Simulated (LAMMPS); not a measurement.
Consider a melt made from Al (fcc), 4000 atoms, at 840 K and 0 GPa, brought to that temperature within a few picoseconds in molecular dynamics.

Level of theory: classical MD, pair style eam/alloy, file AlCu.eam.alloy, run in LAMMPS.

| r (Å) | g(r) |
|---|---|
| 2.140 | 0.000 |
| 2.180 | 0.001 |
| 2.220 | 0.003 |
| 2.260 | 0.012 |
| 2.300 | 0.037 |
| 2.340 | 0.097 |
| 2.380 | 0.223 |
| 2.420 | 0.417 |
| 2.460 | 0.679 |
| 2.500 | 1.01 |
| 2.540 | 1.38 |
| 2.580 | 1.79 |
| 2.620 | 2.13 |
| 2.660 | 2.37 |
| 2.700 | 2.60 |
| 2.740 | 2.71 |
| 2.780 | 2.69 |
| 2.820 | 2.69 |
| 2.860 | 2.59 |
| 2.900 | 2.45 |
| 2.940 | 2.30 |
| 2.980 | 2.15 |
| 3.020 | 1.98 |
| 3.060 | 1.82 |
| 3.100 | 1.67 |
| 3.140 | 1.52 |
| 3.180 | 1.41 |
| 3.220 | 1.28 |
| 3.260 | 1.18 |
| 3.300 | 1.08 |
| 3.340 | 1.03 |
| 3.380 | 0.943 |
| 3.420 | 0.860 |
| 3.460 | 0.834 |
| 3.500 | 0.770 |
| 3.540 | 0.750 |
| 3.580 | 0.689 |
| 3.620 | 0.678 |
| 3.660 | 0.642 |
| 3.700 | 0.606 |
| 3.740 | 0.614 |
| 3.780 | 0.588 |
| 3.820 | 0.582 |
| 3.860 | 0.569 |
| 3.900 | 0.575 |
| 3.940 | 0.565 |
| 3.980 | 0.581 |
| 4.020 | 0.571 |
| 4.060 | 0.591 |
| 4.100 | 0.599 |
| 4.140 | 0.597 |
| 4.180 | 0.625 |
| 4.220 | 0.652 |
| 4.260 | 0.663 |
| 4.300 | 0.689 |
| 4.340 | 0.715 |
| 4.380 | 0.744 |
| 4.420 | 0.775 |
| 4.460 | 0.805 |
| 4.500 | 0.836 |
| 4.540 | 0.871 |
| 4.580 | 0.904 |
| 4.620 | 0.937 |
| 4.660 | 0.996 |
| 4.700 | 1.01 |
| 4.740 | 1.06 |
| 4.780 | 1.07 |
| 4.820 | 1.10 |
| 4.860 | 1.13 |
| 4.900 | 1.17 |
| 4.940 | 1.20 |
| 4.980 | 1.21 |
| 5.020 | 1.22 |
| 5.060 | 1.24 |
| 5.100 | 1.25 |
| 5.140 | 1.26 |
| 5.180 | 1.28 |
| 5.220 | 1.29 |
| 5.260 | 1.28 |
| 5.300 | 1.26 |
| 5.340 | 1.28 |
| 5.380 | 1.27 |
| 5.420 | 1.25 |
| 5.460 | 1.22 |
| 5.500 | 1.21 |
| 5.540 | 1.21 |
| 5.580 | 1.19 |
| 5.620 | 1.15 |
| 5.660 | 1.13 |
| 5.700 | 1.11 |
| 5.740 | 1.09 |
| 5.780 | 1.06 |
| 5.820 | 1.02 |
| 5.860 | 1.00 |
| 5.900 | 0.981 |
| 5.940 | 0.955 |
| 5.980 | 0.937 |
| 6.020 | 0.925 |
| 6.060 | 0.889 |
| 6.100 | 0.879 |
| 6.140 | 0.868 |
| 6.180 | 0.863 |
| 6.220 | 0.842 |

Read from the full data:
- state found: liquid (840 K is below aluminium's measured melting point; the run started from the melt and was too short to show which phase is stable)
- first peak of g(r): 2.78 Å, height 2.7
- coordination number: 12.8 (counted to 3.90 Å)
